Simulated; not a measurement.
Start of a relaxation of (GaP)17/(GaAs)1 wurtzite (0001) superlattice on GaAs (GaP and GaAs held in this type, which need not be the stable form):

```
CELL_PARAMETERS angstrom
      4.04958     0.00000     0.00000
     -2.02479     3.50704     0.00000
      0.00000     0.00000    56.01893
ATOMIC_POSITIONS crystal
  Ga 0.33333 0.66667 0.00000
  P  0.33333 0.66667 0.04160
  Ga 0.66667 0.33333 0.05532
  P  0.66667 0.33333 0.09692
  Ga 0.33333 0.66667 0.11064
  P  0.33333 0.66667 0.15224
  Ga 0.66667 0.33333 0.16596
  P  0.66667 0.33333 0.20756
  Ga 0.33333 0.66667 0.22128
  P  0.33333 0.66667 0.26288
  Ga 0.66667 0.33333 0.27660
  P  0.66667 0.33333 0.31820
  Ga 0.33333 0.66667 0.33192
  P  0.33333 0.66667 0.37352
  Ga 0.66667 0.33333 0.38724
  P  0.66667 0.33333 0.42884
  Ga 0.33333 0.66667 0.44256
  P  0.33333 0.66667 0.48416
  Ga 0.66667 0.33333 0.49787
  P  0.66667 0.33333 0.53947
  Ga 0.33333 0.66667 0.55319
  P  0.33333 0.66667 0.59479
  Ga 0.66667 0.33333 0.60851
  P  0.66667 0.33333 0.65011
  Ga 0.33333 0.66667 0.66383
  P  0.33333 0.66667 0.70543
  Ga 0.66667 0.33333 0.71915
  P  0.66667 0.33333 0.76075
  Ga 0.33333 0.66667 0.77447
  P  0.33333 0.66667 0.81607
  Ga 0.66667 0.33333 0.82979
  P  0.66667 0.33333 0.87139
  Ga 0.33333 0.66667 0.88511
  P  0.33333 0.66667 0.92671
  Ga 0.66667 0.33333 0.94043
  As 0.66667 0.33333 0.98523
```

Calculation: PBE (plane waves to 420 eV, PAW). Spin–orbit coupling is left out. Its k-point mesh 9×9×1, Fermi–Dirac width 0.01 eV.

Held fixed: cell quantities a, b, angles; free forces relaxed under 0.02 eV/Å.

**Question.** What does it relax into, and how much energy is released?

**Answer.** The energy falls by 0.300 eV, and the end has space group P3m1, which the start had and the run cannot lower.

```
CELL_PARAMETERS angstrom
      4.04958     0.00000     0.00000
     -2.02479     3.50704     0.00000
      0.00000     0.00000    56.98134
ATOMIC_POSITIONS crystal
  Ga 0.33333 0.66667 0.99929
  P  0.33333 0.66667 0.04139
  Ga 0.66667 0.33333 0.05463
  P  0.66667 0.33333 0.09679
  Ga 0.33333 0.66667 0.11001
  P  0.33333 0.66667 0.15217
  Ga 0.66667 0.33333 0.16540
  P  0.66667 0.33333 0.20756
  Ga 0.33333 0.66667 0.22078
  P  0.33333 0.66667 0.26294
  Ga 0.66667 0.33333 0.27616
  P  0.66667 0.33333 0.31832
  Ga 0.33333 0.66667 0.33154
  P  0.33333 0.66667 0.37370
  Ga 0.66667 0.33333 0.38692
  P  0.66667 0.33333 0.42907
  Ga 0.33333 0.66667 0.44230
  P  0.33333 0.66667 0.48445
  Ga 0.66667 0.33333 0.49767
  P  0.66667 0.33333 0.53982
  Ga 0.33333 0.66667 0.55305
  P  0.33333 0.66667 0.59520
  Ga 0.66667 0.33333 0.60842
  P  0.66667 0.33333 0.65058
  Ga 0.33333 0.66667 0.66380
  P  0.33333 0.66667 0.70596
  Ga 0.66667 0.33333 0.71918
  P  0.66667 0.33333 0.76134
  Ga 0.33333 0.66667 0.77457
  P  0.33333 0.66667 0.81672
  Ga 0.66667 0.33333 0.82995
  P  0.66667 0.33333 0.87211
  Ga 0.33333 0.66667 0.88534
  P  0.33333 0.66667 0.92752
  Ga 0.66667 0.33333 0.94064
  As 0.66667 0.33333 0.98442
```
